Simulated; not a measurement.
# IrO2 under a change: O interstitial (started 1.62 Å from the nearest host atom), symmetric start

Base system: a 24-atom supercell of IrO₂ in the rutile structure (space group P4_2/mnm, No. 136; a = 4.4719 Å, c = 3.1538 Å) at its relaxed geometry.

Perturbation: one O atom is added in an open site, starting 1.62 Å from the nearest host atom, atoms relaxed at fixed cell.

Level of theory: PBEsol, PAW, 420 eV (spin-orbit coupling left out), earlier PAW set. Settings: 8×8×8 k-points, 0.05 eV Fermi–Dirac smearing.

The pressure goes from zero to 5.7 GPa and the largest displacement of a host atom from its site in the perfect cell amounts to 0.18 Å. The added atom ends between 2 Ir at 2.21 Å (linear), but its nearest neighbours are host O atoms, which stay closer than the Ir.

The cell is small, so the values are those of an ordered compound at a high defect concentration; dilute-limit values will differ. The defect started on the symmetric site and kept its symmetry, so it may sit on a saddle. No Hubbard U is applied, and correlation can decide whether such a compound is a metal. The final runs are not spin-polarised. The defect cell is not spin-polarised.
